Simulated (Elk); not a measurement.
Input and output of a self-consistent single point for PbF₄ (I4/mmm, 5 atoms in the cell) (Elk).

Method of the run: Elk with PBEsol, spin-orbit coupling in second variation, all-electron FP-LAPW, Elk's shipped species files, default APW+lo basis.

```
PbF4
1.0
   -2.17509     2.17509     3.98494
    2.17509    -2.17509     3.98494
    2.17509     2.17509    -3.98494
Pb F
1 4
Direct
  0.00000   0.00000   0.00000
  0.74815   0.74815   0.00000
  0.25185   0.25185   0.00000
  0.50000   0.00000   0.50000
  0.00000   0.50000   0.50000
```

Reference input (self-consistent single point, DFT, PBEsol, all-electron FP-LAPW, Elk's shipped species files, default APW+lo basis): xctype = 22; stype = 0; swidth = 0.0001 Ha; ngridk = 6 6 6; maxscl = 100. This run's input differs from it in these lines:

```diff
@@ -5,2 +5,11 @@
   22
+
+spinorb
+  .true.
+
+lmaxi
+  3
+
+nempty
+  10
```

Output (repeated stretches shortened):

```
│ Self-consistent loop started │
│ Loop number : 1 │
 total energy                :     -21314.3139814
 total moment                :   0.4443327099E-20  0.4214232581E-23  0.1217691701E-22
│ Loop number : 2 │
 total energy                :     -21314.6602879
 total moment                :  -0.3842110411E-21  0.3647457734E-23 -0.1248281979E-22
RMS change in Kohn-Sham potential (target) :   0.6092084991     (  0.1000000000E-05)
Absolute change in total energy (target)   :   0.3463064957     (  0.1000000000E-03)
│ Loop number : 3 │
 total energy                :     -21314.5531531
   [... lines left out ...]
 total energy                :     -21321.5975941
 total moment                :  -0.3379385887E-20 -0.6273676188E-23 -0.4769059207E-22
RMS change in Kohn-Sham potential (target) :   0.1855159644E-06 (  0.1000000000E-05)
Absolute change in total energy (target)   :   0.1716623301E-03 (  0.1000000000E-03)
│ Loop number : 16 │
 total energy                :     -21321.5975826
 total moment                :  -0.2749321002E-20 -0.9288962681E-23 -0.4167451588E-22
RMS change in Kohn-Sham potential (target) :   0.8871596962E-07 (  0.1000000000E-05)
Absolute change in total energy (target)   :   0.5444883936E-04 (  0.1000000000E-03)
Convergence targets achieved

│ Loop number : 17 │

Energies :
 Fermi                       :    -0.419970484650E-01
 xc effective B-field        :    -0.270529002010E-10
 external B-field            :      0.00000000000
 total energy                :     -21321.5975802
 (external B-field energy excluded from total)

Density of states at Fermi energy :   0.8354511980E-05
 (states/Hartree/unit cell)

Estimated indirect band gap :   0.6395836183E-01
 from k-point     13 to k-point      1
Estimated direct band gap   :   0.6953875983E-01
 at k-point      1

Charges :
 core                        :    76.00000000
 valence                     :    42.00000000
 interstitial                :    7.133960298
 muffin-tins (core leakage)
  species :    1 (Pb)
   atom    1                 :    78.54827982     (  0.2135007604E-01)
   [... lines left out ...]
   atom    3                 :   0.2381542306E-24  0.1176654269E-23 -0.1246114914E-23
   atom    4                 :  -0.1176654269E-23  0.2381542306E-24 -0.1246114914E-23
 total in muffin-tins        :  -0.1993595237E-20 -0.5412906453E-23  0.1126789248E-22
 total moment                :  -0.1988991086E-20 -0.9632282591E-23  0.1720724814E-22

│ Self-consistent loop stopped │
```

The run converged in 17 iterations. The count includes the last loop, which Elk runs after its targets are met. Against the reference run the gap on the mesh hardly changes (1.734 to 1.740 eV).

The starting cell comes from a database of computed structures (which also holds hypothetical and non-ambient phases and stackings), without a prior relaxation at this level. Its lattice was rescaled by a random factor within 2.5 % of one. Values depend on the basis (sphere radii, cutoffs, local orbitals), which need not be converged.

These are the values that this program gave, and no reference: the basis lacks p1/2 orbitals, which heavy p elements need under spin-orbit coupling.

Cost on one core of a shared machine: roughly 4 min.
